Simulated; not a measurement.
InP under load (space group P6_3mc), r2SCAN with spin-orbit coupling, rigid bands run with an electronic-structure code. Condition of this run: uniaxial stress along c of 4 GPa (compression positive) (the target of the relaxation). Band gap 1.08 eV, N_c = 3.51e18 cm⁻³ and N_v = 8.31e18 cm⁻³ at 300 K, conductivity masses along x (a = (4.18, 0.00, 0.00) Å; b = (-2.09, 3.62, 0.00) Å; c = (0.00, 0.00, 6.57) Å) of 0.138 mₑ (electrons) and 0.907 mₑ (holes). Take k_BT = 0.02585 eV.

What thermal injection velocity √(2k_BT/πm) limits a ballistic channel along the direction named?

1.45e7 cm/s for electrons and 5.65e6 cm/s for holes, a ratio of √(m_h/m_e) = 2.56, for dilute carriers.

What built-in voltage has an abrupt junction with N_A = 1e17 and N_D = 1e17 cm⁻³, all dopants ionised?

V_bi = E_g/e − (k_BT/e) ln(N_c N_v/(N_A N_D)) = 1.08 − 0.02585 × 7.98 = 0.87 V, for the computed gap.

Find the intrinsic carrier density and the intrinsic Fermi level.

n_i = √(N_c N_v) exp(−E_g/2k_BT) = 5.40e18 × exp(−20.89) = 4.6e9 cm⁻³. The level lies (k_BT/2) ln(N_v/N_c) = 11 meV from mid-gap (positive towards the conduction band). Each 0.1 eV added to the gap lowers n_i by a factor of 6.9.

Rigid bands with the computed gap; masses take one relaxation time for all states. Geometry: cell and atoms relaxed with PBEsol.
